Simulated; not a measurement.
# Worked sum: energy of one form of MgSe over another

This concerns the energy of one form of MgSe over another. The value is E(A) − E(B), in meV per atom.

A: MgSe (wurtzite, P6₃mc), 4 atoms in the cell; this is a cell whose start was taken from, or built on, an entry of a structure database, and that this text hasn't matched to a measured one.
```yaml
crystal:
  lattice:
    - [4.25531, 0.00000, 0.00000]
    - [-2.12766, 3.68521, 0.00000]
    - [0.00000, 0.00000, 6.86571]
  atoms:
    - { symbol: Mg, position: [0.66667, 0.33333, 0.49812] }
    - { symbol: Mg, position: [0.33333, 0.66667, 0.99812] }
    - { symbol: Se, position: [0.66667, 0.33333, 0.87688] }
    - { symbol: Se, position: [0.33333, 0.66667, 0.37688] }
```

B: MgSe (zinc blende, F-43m), 2 atoms in the cell; this is a cell whose start was taken from, or built on, an entry of a structure database, and that this text hasn't matched to a measured one.
```
CELL_PARAMETERS angstrom
      0.00000     2.99750     2.99750
      2.99750     0.00000     2.99750
      2.99750     2.99750     0.00000
ATOMIC_POSITIONS crystal
  Mg 0.00000 0.00000 0.00000
  Se 0.25000 0.25000 0.25000
```

The program with PAW potentials; structures come from PBE relaxations, nuclei static, no net charge. The program runs with its default PAW set. Other levels take these structures. The lattices are those relaxed with PBE, so at other levels the solids can be strained, which adds to the spread. A D4 dispersion term was computed beside r2SCAN and is taken off here; RPBE was run without one.

Total energies of the cells in eV, at zero smearing width. They compare only within one column; the weights balance every element.

```json
[
 {"cell": "A: MgSe (wurtzite)", "atoms": "4", "weight": "+1", "r2SCAN": "-14814.94883", "RPBE": "-14808.55782"},
 {"cell": "B: MgSe (zinc blende)", "atoms": "2", "weight": "−2", "r2SCAN": "-7407.46345", "RPBE": "-7404.26812"}
]
```

r2SCAN: (-14814.94883) − 2 × (-7407.46345) = -0.022 eV; dividing by 4 atoms gives -5 meV/atom.

RPBE: (-14808.55782) − 2 × (-7404.26812) = -0.022 eV; dividing by 4 atoms gives -5 meV/atom.

What follows from the r2SCAN value: Against the thermal energy at 300 K, k_BT = 25.9 meV, the difference of 5.5 meV per atom is 0.21 k_BT. To turn the order at 1000 K, where k_BT = 86.2 meV, the higher one would need 0.064 k_B per atom more entropy.
